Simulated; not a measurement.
Consider In-vacancy pair (In on one host Al site, one Al site vacant) in wurtzite AlN, charge state -3. The step: the In atom itself jumps into the vacancy (In-vacancy distance between ideal sites 3.09 Å throughout); the atom moves 2.68 Å along (-0.30, 0.29, 0.43) of the unit cell; the moving atom starts with neighbours N at 2.07, N at 2.11, 2 N at 2.18 Å and ends with N at 2.00, 2 N at 2.10, N at 2.24 Å. DFT values are from the program (plane-wave PAW, 420 eV unless said) in a cell of 72 host sites, spin-restricted, static, with no finite-size correction. The charge state is imposed; whether it is stable for some Fermi level was not computed. Forms of the defect that were not tried may lie lower. For the PBE band: the saddle point's order was not checked, and it lies on a symmetry element of the cell, where a band can be held.

```
Level                                                                      Forward barrier (eV)  Cost of the band or of the saddle's single point
-------------------------------------------------------------------------  --------------------  ------------------------------------------------
CHGNet universal potential (has no charge state), its own band                             0.87                                                 -
PBE, the Γ point alone, band relaxed                                                       1.10                     around 7 core-minutes (rough)
PBE, a 2×2×2 k-point mesh shifted by half a step along c, same geometries                  1.14                           roughly 80 core-seconds
r2SCAN at 500 eV, the Γ point alone, same geometries                                          ?                      very roughly 50 core-seconds
```

Q: Fill in the missing entries.

A: 
- r2SCAN at 500 eV, the Γ point alone, same geometries, Forward barrier (eV): 1.23

The program is an electronic-structure code.
